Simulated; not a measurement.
**CoAl (model structure, Cmcm, No. 63)**

Level of theory: PBEsol (PAW).

Numerical settings: plane-wave cutoff 520 eV, 20×20×16 k mesh (along the axes of the cell as run), Fermi–Dirac smearing 0.05 eV, spin-polarised with parallel moments, scalar-relativistic PAW data made under PBE.

Cell (relaxed at this level):

```yaml
crystal:
  lattice:
    - [1.33347, -4.60076, 0.00000]
    - [1.33347, 4.60076, 0.00000]
    - [0.00000, 0.00000, 3.91979]
  atoms:
    - { symbol: Al, position: [0.66065, 0.33935, 0.25000] }
    - { symbol: Co, position: [0.92906, 0.07094, 0.25000], spin: 3.0 }
    - { symbol: Al, position: [0.33935, 0.66065, 0.75000] }
    - { symbol: Co, position: [0.07094, 0.92906, 0.75000], spin: 3.0 }
```

For CoAl (model structure, Cmcm, No. 63), the band gap is none and the magnetic moment (largest site, within a sphere) is 0.36 μB. The bulk modulus is 166 GPa.

Note: the magnetic order was assumed, not searched for or taken from measurement; the bulk modulus is −V dP/dV from two relaxed cells at ±2 % in volume; moments this small hang on the smearing and the k mesh, and in weak itinerant magnets such levels tend to give too much; the moments ended far under their starting size, a low-moment state that need not be the lowest; the cell keeps the symmetry of its start, so it can be a saddle point.

Spins in the cell block are starting values.

Moments are spin moments.

Computed values are for the static lattice.

A model structure was made by putting elements into a prototype or built by hand; it is no filed structure, need not be a known phase, and can be a saddle point held by its symmetry.

The program is a first-principles code.
